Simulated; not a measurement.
Consider Al vacancy in AlRu (Pm-3m), neutral cell. The step: Ru moves across to the other sublattice, leaving an antisite beside a new vacancy; the atom moves 2.30 Å along (-0.44, -0.44, -0.44) of the unit cell; from a vacant Al site with 8 nearest neighbours to a vacant Ru site with 8 nearest neighbours, Ru on the Al site 2.60 Å away; the moving atom starts with neighbours 3 Al at 2.59, 3 Al at 2.62, Al at 2.63; 3 Ru at 2.94, 3 Ru at 3.04 Å and ends with 3 Al at 2.84, 3 Al at 3.16; 3 Ru at 2.51, 3 Ru at 2.72, Ru at 2.73 Å. A PBE band (plane-wave PAW, a 2×2×2 k-point mesh shifted by half a step, 54 host sites, 22 SCF runs with any check of the saddle's order, static, no finite-size correction) gives a forward barrier of 0.86 eV. The saddle point's order was not checked, and it lies on a symmetry element of the cell, where a band can be held. Forms of the defect that were not tried may lie lower. The start lies 0.70 eV above the lowest site run (PBE).

Single points at the band's start and saddle point can refine it. Rough cost of one point, in units of the band's mean SCF on the same machine:

```
Level                                                          Cost of one point
-------------------------------------------------------------  -----------------
PBE, a 3×3×3 k-point mesh shifted by half a step                         about 3
r2SCAN at 500 eV, a 2×2×2 k-point mesh shifted by half a step            about 4
```

Question: Which of these move the barrier by more than 0.1 eV, and how far does each move it?

Answer: PBE, a 3×3×3 k-point mesh shifted by half a step: -0.16 eV; r2SCAN at 500 eV, a 2×2×2 k-point mesh shifted by half a step: -0.04 eV. Each functional is compared with PBE at the same k-points.

The program is a first-principles code.
